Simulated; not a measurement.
Start from GaNi3 in the Cu3Au type structure (space group Pm-3m, No. 221; relaxed with 0.1 eV smearing, at which it comes out non-magnetic).

```yaml
crystal:
  lattice:
    - [3.52936, 0.00000, 0.00000]
    - [0.00000, 3.52936, 0.00000]
    - [0.00000, 0.00000, 3.52936]
  atoms:
    - { symbol: Ga, position: [0.00000, 0.00000, 0.00000] }
    - { symbol: Ni, position: [0.50000, 0.00000, 0.50000] }
    - { symbol: Ni, position: [0.00000, 0.50000, 0.50000] }
    - { symbol: Ni, position: [0.50000, 0.50000, 0.00000] }
```

Cartesian axes are those of the cell as printed.

Computed with PBEsol (PAW, no SOC).

For the base:

The volume per atom comes out as 10.99 Å³.

It is then changed as follows: tensile biaxial strain of 2.80 % in the plane normal to [110], as in epitaxy on a mismatched substrate; the out-of-plane cell vector and the atoms relax.

Problem. What does the calculation give for the volume per atom after the change?

Solution. The volume per atom goes up by 0.405 Å³ (10.99 Å³ → 11.40 Å³).

Problem. What does the calculation give for the energy relative to the base after the change?

Solution. The energy rises by 19 meV/atom.

The magnetic state is the one reached from the starting moments; the real material's order can differ, and small cells can't hold many antiferromagnetic ones. No phonon test of stability was made. At 0.1 eV smearing the starting ferromagnetic moments vanished in the base and fell to 0.09 μB per cell in the strained crystal. With 0.05 eV smearing, PBEsol makes the unstrained crystal a weak ferromagnet of 0.74 μB per cell, so the missing moment is an effect of the smearing.
